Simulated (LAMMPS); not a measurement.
An MD run on Cu (fcc), 256 atoms, at 300 K and 0 GPa, heated as the crystal.

Level of theory: classical MD, pair style bop, file AlCu.bop.table; code LAMMPS.

```tsv
frequency (THz)	spectral density (1/THz)
0.1530	0.0001
0.3570	0.0000
0.5610	0.0002
0.7660	0.0003
0.9700	0.0002
1.174	0.0081
1.378	0.0261
1.582	0.0393
1.787	0.0505
1.991	0.0633
2.195	0.0558
2.399	0.0388
2.603	0.0677
2.807	0.1475
3.011	0.2106
3.216	0.2095
3.420	0.1669
3.624	0.1335
3.828	0.1399
4.032	0.1856
4.236	0.2485
4.441	0.2705
4.645	0.2012
4.849	0.0941
5.053	0.0535
5.257	0.1125
5.462	0.2058
5.666	0.2270
5.870	0.1469
6.074	0.0632
6.278	0.0580
6.482	0.0968
6.687	0.1158
6.891	0.1008
7.095	0.0929
7.299	0.1221
7.503	0.1559
7.707	0.1633
7.912	0.1724
8.116	0.1964
8.320	0.1922
8.524	0.1344
8.728	0.0660
8.932	0.0290
9.137	0.0146
9.341	0.0054
9.545	0.0019
9.749	0.0021
9.953	0.0017
```

Read from the full data:
- state found: crystal; no diffusion seen in 15 ps
- mean frequency of the velocity spectrum: 5.4 THz

The box (4 × 4 × 4 cubic cells) holds only a few wave vectors. The many separate peaks and the nearly empty range below about 1 THz therefore largely reflect its size; bulk Cu has a continuous spectrum that starts at zero frequency.
